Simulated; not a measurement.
Start from TiO$_{2}$ in the rutile structure (space group P4_2/mnm, No. 136; a = 4.5967 Å, c = 2.9537 Å).

Method: r2SCAN (plane waves to 500 eV, PAW, spin-orbit coupling left out).

Before the change:

The band gap is 2.22 eV, the lattice parameter a is 4.597 Å and the hole mass is 3.7 mₑ along c, 2.3 mₑ across (at Γ).

One thing is altered: a hydrostatic pressure of 10 GPa.

Q: Estimate the effect on the band gap, lattice parameter a and hole mass.

A: The band gap rises by 0.05 eV (2.22 eV → 2.27 eV); the lattice parameter a decreases by 0.072 Å to 4.525 Å; the hole mass comes out as 2.8 mₑ along c, 2.0 mₑ across (at Γ).

Load acts through the strain it causes; cell and atoms are relaxed under it. Masses are band curvatures over ±0.01 Å⁻¹ around the edge. No phonon test of stability was made. Competing high-pressure phases were not computed. The final runs are not spin-polarised.

The program is a code for electronic structure.
